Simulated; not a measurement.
Carrier doping in MgO

Take MgO in the rock salt structure (space group Fm-3m, No. 225; a = 4.2544 Å) as the base.

Carriers are added at fixed cell with a uniform background; the Fermi–Dirac width is that of 300 K.

Level of theory: PBE, non-spin-polarised, scalar-relativistic without spin-orbit coupling, earlier PAW set.

Notes on the quantities. Fermi level from band edge: Fermi level relative to the doped band's edge (positive inside the band; to 0.05 eV).

| variant | Fermi level from band edge | gap between the host's bands |
|---|---|---|
| undoped | – | 4.46 eV |
| electrons 1.0×10^21 cm⁻³ | +0.90 eV | 4.44 eV |
| electrons 7.0×10^21 cm⁻³ | +2.40 eV | 4.30 eV |
| electrons 1.0×10^22 cm⁻³ | +2.75 eV | 4.24 eV |
| electrons 2.0×10^22 cm⁻³ | ___ | 4.05 eV |
| holes 1.0×10^21 cm⁻³ | +0.05 eV | 4.50 eV |
| holes 7.0×10^21 cm⁻³ | +0.20 eV | 4.71 eV |
| holes 1.0×10^22 cm⁻³ | +0.25 eV | ___ |
| holes 2.0×10^22 cm⁻³ | +0.40 eV | 5.19 eV |

What belongs in the blanks?


- electrons 2.0×10^22 cm⁻³, Fermi level from band edge: +3.45 eV
- holes 1.0×10^22 cm⁻³, gap between the host's bands: 4.82 eV

Carriers are added with a uniform compensating background; total energy and stress of such cells depend on the potential's zero and are not compared; many-body gap narrowing is missing at this level. Stability against distortions and against spin polarisation was not tested; holes in the flat O 2p bands can turn magnetic at high density.
